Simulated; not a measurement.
Starting geometry of a relaxation of a model of amorphous Hf$_{18}$O$_{39}$La$_{2}$, as a machine-learned potential (CHGNet) left it. It is a model cell: composition and starting density were chosen by hand, and all elements were melted together.

```
CELL_PARAMETERS angstrom
      9.20781     0.00000     0.00000
      0.00000     9.20781     0.00000
      0.00000     0.00000     9.20781
ATOMIC_POSITIONS crystal
  Hf 0.05997 0.30615 0.03083
  Hf 0.80619 0.80098 0.32033
  Hf 0.49435 0.52086 0.38498
  Hf 0.22557 0.78278 0.84455
  Hf 0.93253 0.96825 0.96745
  Hf 0.40233 0.16494 0.49805
  Hf 0.46022 0.15004 0.86607
  Hf 0.91498 0.46599 0.41800
  Hf 0.04763 0.08450 0.31614
  Hf 0.75225 0.11571 0.51542
  Hf 0.81415 0.64146 0.96861
  Hf 0.78843 0.33647 0.79686
  Hf 0.96406 0.85451 0.62712
  Hf 0.39660 0.48341 0.99948
  Hf 0.21498 0.38842 0.68906
  Hf 0.50709 0.84648 0.10236
  Hf 0.13957 0.67690 0.18282
  Hf 0.31331 0.81395 0.44530
  O  0.82277 0.03060 0.29932
  O  0.29861 0.28218 0.95748
  O  0.17499 0.47681 0.09473
  O  0.84241 0.16229 0.94432
  O  0.23621 0.15590 0.37423
  O  0.96285 0.29544 0.25901
  O  0.40714 0.38789 0.53313
  O  0.63108 0.14809 0.70756
  O  0.76963 0.55254 0.77215
  O  0.92648 0.62021 0.22900
  O  0.78993 0.84258 0.08876
  O  0.29033 0.56291 0.80204
  O  0.40322 0.91291 0.86633
  O  0.08214 0.95159 0.80849
  O  0.57343 0.34215 0.91147
  O  0.83045 0.83307 0.80686
  O  0.58993 0.17474 0.38714
  O  0.46956 0.68074 0.53345
  O  0.74611 0.89279 0.53312
  O  0.85781 0.42987 0.01277
  O  0.08236 0.85736 0.32124
  O  0.97795 0.05246 0.53568
  O  0.60653 0.73498 0.27689
  O  0.47451 0.42330 0.18707
  O  0.17324 0.77321 0.62184
  O  0.07869 0.08496 0.09209
  O  0.32295 0.70978 0.04453
  O  0.90098 0.67765 0.49798
  O  0.28972 0.62336 0.33118
  O  0.31092 0.18877 0.70004
  O  0.10026 0.43376 0.52256
  O  0.04257 0.73688 0.98079
  O  0.83160 0.31431 0.57930
  O  0.03339 0.33915 0.81341
  O  0.43411 0.95743 0.55991
  O  0.36921 0.90295 0.25388
  O  0.55199 0.06026 0.05106
  O  0.58909 0.66206 0.97376
  O  0.70106 0.45628 0.36535
  La 0.69093 0.26203 0.16311
  La 0.58897 0.78861 0.71030
```

All values below come from PBE, scalar-relativistic without spin-orbit coupling (plane waves to 420 eV, PAW). Sampling: the zone centre alone; Fermi-Dirac width 0.02 eV; no spin polarisation. The cell may change its volume and shape.

Neighbours within Hf-Hf 3.34 Å, Hf-O 2.76 Å, Hf-La 3.65 Å, O-O 1.58 Å, O-La 3.00 Å, La-La 3.96 Å count as bonded. Two cations that share two anions don't count as bonded, nor two that share one unless they lie closer than Hf-Hf 3.25 Å, Hf-La 3.55 Å, La-La 3.85 Å.

Task: What does the relaxation do?

Result: The energy falls by 20 meV/atom in 35 steps, and the largest force component goes from 0.38 to 0.012 eV/Å. The run converged. The volume changes by +1.2 %, to 789.7 Å³ (the energy change holds a step of up to some meV/atom where a fresh plane-wave basis is taken at the new cell). Stress components of up to 0.0 GPa stay. Mean coordination at one set of cut-offs (metal atoms count anions alone where O, N, F or Cl are present): Hf 6.22 to 6.22, O 3.28 to 3.26, La 8.00 to 7.50.

Task: How do the atoms move (Å, apart from the cell's own change and a common shift)?

Result: 
```csv
atom,dx,dy,dz
O23,0.13,-1.09,0.40
O54,-0.89,-0.28,-0.46
O46,-0.98,-0.24,-0.24
O41,-0.35,0.80,0.13
O57,0.02,-0.72,0.03
O25,-0.51,-0.35,-0.24
La59,0.49,-0.32,-0.27
O56,0.40,0.41,0.26
O39,-0.48,-0.13,0.36
O24,0.55,0.01,0.21
O27,0.42,0.24,0.31
O26,-0.41,-0.15,-0.34
O53,0.09,-0.47,0.25
Hf6,-0.03,-0.40,0.33
O49,-0.31,0.36,0.16
O36,0.19,-0.44,-0.14
Hf13,0.26,0.38,-0.16
Hf3,-0.14,-0.45,0.03
Hf11,0.28,0.12,0.30
O29,0.32,0.24,0.11
O40,0.00,0.38,-0.10
Hf10,-0.06,0.38,-0.10
Hf18,0.35,-0.07,-0.12
O37,0.21,0.28,-0.03
Hf12,0.19,0.24,0.18
O22,-0.25,-0.04,-0.25
O35,-0.29,-0.19,-0.04
O19,0.09,0.33,0.00
La58,-0.12,-0.30,-0.11
O32,0.19,0.12,-0.25
O34,0.21,0.23,-0.14
O51,-0.14,0.18,0.25
O45,0.17,-0.16,-0.22
Hf16,-0.26,0.06,-0.14
O50,0.24,0.18,-0.04
Hf1,0.14,0.12,0.22
O38,0.00,-0.04,0.28
Hf4,0.19,0.04,-0.20
Hf2,-0.09,0.25,0.03
O48,-0.14,0.05,0.20
O20,0.03,-0.05,0.24
Hf9,0.16,-0.15,-0.10
Hf5,0.08,0.09,-0.21
Hf17,0.12,0.19,0.04
O52,0.07,0.07,0.19
O43,0.13,-0.05,-0.15
O33,-0.02,0.05,-0.20
O42,0.17,0.06,-0.09
Hf15,-0.12,0.15,-0.05
O21,0.02,0.15,0.08
O44,-0.12,0.06,-0.10
O55,-0.16,0.00,0.02
Hf14,-0.06,-0.12,-0.04
Hf8,-0.13,0.02,-0.05
O30,0.05,-0.08,-0.08
O31,0.01,0.08,0.07
O47,0.09,-0.05,-0.01
O28,0.00,0.08,-0.01
Hf7,-0.02,-0.04,-0.02
```
